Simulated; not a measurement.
# A computed series for BaTiO3: response to strain

Take BaTiO₃ (space group P4mm, No. 99; a = 3.955 Å, c = 4.046 Å) as the base. Axes: x, y, z lie along a, b, c of the conventional cell.

Strains are applied to the cell and any free atomic positions relax.

Levels (PAW, earlier PAW set): PBEsol (420 eV, no spin-orbit coupling); r2SCAN (500 eV, no spin-orbit coupling); HSE06 (420 eV, spin-orbit coupling left out); PBEsol+SOC (420 eV, with spin-orbit coupling).

Band gaps by level, all at the geometries relaxed with PBEsol:

```tsv
case	PBEsol	r2SCAN	HSE06	PBEsol+SOC
base	1.85 eV	2.26 eV	3.34 eV	1.85 eV
isotropic strain −2.34 %	1.94 eV	2.38 eV	3.45 eV	1.94 eV
uniaxial strain ε_yy = −2.96 %	1.90 eV	2.33 eV	3.41 eV	1.90 eV
strain tensor (xx, yy, zz, yz, xz, xy) = (+0.23, −0.63, +1.02, +1.33, +0.32, −1.00) %	2.01 eV	___	___	2.01 eV
```

Task: Complete the table.

Result: 
- strain tensor (xx, yy, zz, yz, xz, xy) = (+0.23, −0.63, +1.02, +1.33, +0.32, −1.00) %, r2SCAN: 2.43 eV
- strain tensor (xx, yy, zz, yz, xz, xy) = (+0.23, −0.63, +1.02, +1.33, +0.32, −1.00) %, HSE06: 3.51 eV

Single points use the geometry relaxed with PBEsol. HSE06 gaps are upper bounds (no full band path). The spin-orbit shifts are approximate. Symmetry holds Ti on the polar z axis in the base and under the isotropic and uniaxial strains. The general strain tensor lifts this symmetry, and Ti also moves off-centre along x and y, so that row's gap reflects this distortion as well as the strain itself. Stability against further distortions was not tested. The runs without spin-orbit coupling are not spin-polarised.
